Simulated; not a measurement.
# A short convergence ladder for O2 (C2/m, 2 atoms in the cell)

```xyz
2
Lattice="2.8657 -1.6707 0.0000 2.8657 1.6707 0.0000 -2.4065 0.0000 3.6653" Properties=species:S:1:pos:R:3 pbc="T T T"
O     -0.2285     0.0000     0.6202
O      3.5534     0.0000     3.0951
```

Base method: PBE (plane waves, PAW).

Base settings: basis.ecutwfc = 420 eV; kpoints.mp_grid.grid = 9 9 7; hamiltonian.xc = pbe; hamiltonian.pseudopotentials = {kind: paw} (the program's default PAW files); scf.occupations.method = fixed.

**The width of Fermi-Dirac smearing**

In this ladder: scf.occupations.method = fermi_dirac.

No magnetic moments were set, and the bands overlap by about 0.3 eV, as in a metal. Real solid O2 at low pressure is a magnetic insulator, so the strong dependence on the width belongs to this metallic state, not to the real ground state. The base run's fixed occupations don't suit overlapping bands either.

The mesh stays at the base's, so the ladder's end is converged at best in this setting alone.

Narrow widths need finer meshes than wide ones, so the last steps can hold mesh noise.

Only energies are tabulated; the pressure also moves with the width, from about -5 GPa at 1 eV to about -8 GPa at 0.02 eV.

```tsv
scf.occupations.width	free energy less the last step's (meV/atom)	energy extrapolated to zero width less the last step's (meV/atom)
1 eV	-1237.35	-524.29
0.5 eV	-546.14	-211.18
0.2 eV	-156.10	-38.95
0.1 eV	-48.46	-5.73
0.02 eV	0.00	0.00
```

Widest scf.occupations.width that holds the free energy within 5 meV/atom: not settled: the last two steps still differ by 48 meV/atom, over half the tolerance, so the ladder does not show it.

Widest scf.occupations.width that holds the energy extrapolated to zero width within 2 meV/atom: not settled: the last two steps still differ by 5.7 meV/atom, over half the tolerance, so the ladder does not show it.

On the base run: the starting cell comes from a database of computed structures (which also holds hypothetical and non-ambient phases and stackings), without a prior relaxation at this level. Its lattice was rescaled by up to half a per cent. One atom was moved a little off its site on purpose. In the base run, with a pressure of about -8 GPa the cell is away from its equilibrium volume at this level. In the base run, forces exceed 1 eV/Å. The program's pressure includes its estimate of the finite-basis (Pulay) stress.

Keys are those of the program.
